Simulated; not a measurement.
Data:

```xyz
6
Lattice="3.2990 0.0601 -0.0537 -1.5974 2.8675 0.0172 -0.2088 -0.0433 12.7425" Properties=species:S:1:pos:R:3 pbc="T T T"
Mo    -0.0167     1.9030     3.1805
Mo     1.5094     0.9814     9.5254
Se    -0.1609     1.9191     7.8911
Se     1.6061     0.9570     1.4987
Se     1.6537     0.9652     4.8149
Se    -0.1133     1.9273    11.2072
```

No spin polarisation.

The values are results of plane-wave PAW DFT at the PBE-D3(BJ) level (unnamed code 420 eV), no spin-orbit coupling, earlier PAW set, not measurements. k-mesh 12×12×3 (Γ-centred); smearing 0.05 eV (Fermi–Dirac).

Task: Predict the gap character and stress.

Result: 
* **Gap character**: indirect, Γ → k = (0.167, -1/3, 0) in the run's primitive reciprocal basis
* **Stress (xx, yy, zz, yz, xz, xy; compression positive)**: (-1.95, -3.55, -0.25, 0.20, 0.59, -2.26) GPa

The cells carry an imposed strain or load. Stability against distortions was not tested. The cell was made from MoSe2 in the 2H-MoS2 type structure (space group P6_3/mmc, No. 194; layered, stacked along the Cartesian z axis) by this change: strain tensor (xx, yy, zz, yz, xz, xy) = (+0.67, +2.10, +0.09, −0.34, −1.64, +1.84) %.
